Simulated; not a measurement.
**Effect of uniaxial stress, 8 GPa compression along x on CaVO3**

Consider CaVO3 in the cubic perovskite structure (space group Pm-3m, No. 221; a = 3.7537 Å; a cell from a computed database, its experimental status unchecked). Axes: x, y, z lie along the cube axes.

One thing is altered: uniaxial stress, 8 GPa compression along x, with the cell and atoms free to relax against it.

Computed with PBEsol (PAW; 420 eV plane waves; spin-orbit coupling left out). k-mesh 12×12×12 (Γ-centred); smearing 0.05 eV (Fermi–Dirac).

```json
[
 {"quantity": "shortest interatomic distance", "base": "1.877 Å", "changed": "1.836 Å", "shift": "-0.041 Å"},
 {"quantity": "energy relative to the base (free energy F)", "base": "0 meV/atom", "changed": "+5.5 meV/atom", "shift": "+5.5 meV/atom"},
 {"quantity": "band gap", "base": "zero", "changed": "zero", "shift": "–"},
 {"quantity": "strain response (xx, yy, zz) (rough)", "base": "–", "changed": "(−2.17, +0.53, +0.53) %", "shift": "–"}
]
```

Final structure:

```
CELL_PARAMETERS angstrom
      3.67236     0.00000     0.00000
      0.00000     3.77344     0.00000
      0.00000     0.00000     3.77344
ATOMIC_POSITIONS crystal
  Ca 0.00000 0.00000 0.00000
  V  0.50000 0.50000 0.50000
  O  0.50000 0.50000 0.00000
  O  0.00000 0.50000 0.50000
  O  0.50000 0.00000 0.50000
```

Cost of the whole job for the changed cell (relaxation, final SCF and bands): around 2.6 core-minutes (rough).

Without a gap, meshes like the base's 12×12×12 leave anisotropic stresses uncertain by several tenths of a GPa, and small strain energies with them. Beyond what the load breaks, stability against distortions was not tested. Starting moments died away, wholly or in part, for the base; another magnetic solution may exist. No Hubbard U is applied, and correlation can decide whether such a compound is a metal. All final runs are without spin polarisation. An odd electron count without spin: CaVO3. Many cubic perovskites are stable only at high temperature; tilts and polar distortions were not tested.
